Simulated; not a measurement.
**ZnS, pressure series**

The reference is ZnS in the wurtzite structure (space group P6_3mc, No. 186; a = 3.782 Å, c = 6.208 Å).

Cell and atoms are relaxed at each pressure.

Computed with PBEsol (PAW, no spin-orbit coupling).

Computed cases, in order: pressure −2 GPa; pressure −1 GPa; 0 GPa (base); pressure 0.9 GPa; pressure 2.1 GPa; pressure 4.5 GPa; pressure 9 GPa; pressure 15 GPa; pressure 22.5 GPa; pressure 30 GPa.

**Question.** Between which two neighbouring cases does the gap turn between direct and indirect?

**Answer.** Between pressure 22.5 GPa (2.96 eV, direct at Γ) and pressure 30 GPa (2.91 eV, indirect, Γ → L–M (33 % along)). The whole series: pressure −2 GPa: 2.04 eV, direct at Γ; pressure −1 GPa: 2.10 eV, direct at Γ; 0 GPa (base): 2.15 eV, direct at Γ; pressure 0.9 GPa: 2.20 eV, direct at Γ; pressure 2.1 GPa: 2.27 eV, direct at Γ; pressure 4.5 GPa: 2.38 eV, direct at Γ; pressure 9 GPa: 2.56 eV, direct at Γ; pressure 15 GPa: 2.76 eV, direct at Γ; pressure 22.5 GPa: 2.96 eV, direct at Γ; pressure 30 GPa: 2.91 eV, indirect, Γ → L–M (33 % along).

Load acts through the strain it causes; cell and atoms are relaxed under it. No phonon test of stability was made. Tetrahedral semiconductors of this kind turn to denser phases somewhere between about 1 and 50 GPa; those were not computed, so compressed cells here can lie past the real transition.
